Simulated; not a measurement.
The parent structure is VBiO4 (space group I4_1/a, No. 88; a = 5.166 Å, c = 11.779 Å).

(Cell as relaxed with PBE.)

Levels (PAW, earlier PAW set): PBE (420 eV, scalar-relativistic without spin-orbit coupling); r2SCAN (500 eV, without spin-orbit coupling).

Each level relaxes its own structure.

```json
[
 {"base": "volume per atom", "PBE": "13.10 Å³", "r2SCAN": "12.70 Å³"},
 {"base": "lattice parameter a", "PBE": "5.166 Å", "r2SCAN": "5.121 Å"},
 {"base": "band gap", "PBE": "2.26 eV", "r2SCAN": "2.48 eV"}
]
```

The change: cell and atoms relaxed at a pressure of 30 GPa.

| quantity | PBE | r2SCAN |
|---|---|---|
| c/a ratio | 2.215 | 2.209 |
| volume per atom | 11.06 Å³ | 10.87 Å³ |

PBE's c/a ratio lies 0.0052 above r2SCAN's; PBE's volume per atom lies 0.19 Å³ above r2SCAN's (1.8 %). Neither level is exact; r2SCAN is the comparison here, not a measurement.

Spin-orbit coupling, missing from the scalar runs, can matter with Bi. Load acts through the strain it causes; cell and atoms are relaxed under it. No phonon test of stability was made. Competing high-pressure phases were not computed. Starting moments on V died away for the base, as expected for closed-shell V⁵⁺ (d⁰). The final runs are not spin-polarised.
